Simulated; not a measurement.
GaN (wurtzite), cut as (10-10) film, 2 layers, bare; geometry relaxed with PBE. The relaxation kept the symmetry of its start, so a lower minimum of less symmetry isn't excluded. The in-plane lattice is held at the bulk value. The smallest surface cell admits no reconstruction. With PBE the gap on the k-mesh of the run is 1.80 eV. k-points: Γ-centred 8×5×1 mesh; occupations: Fermi-Dirac, 0.020 eV; spin polarisation not allowed. Spin-orbit coupling is left out.

**Question.** What gap does the program with HSE06 give on the same geometry and mesh?

**Answer.** 2.93 eV, wider by 1.13 eV.
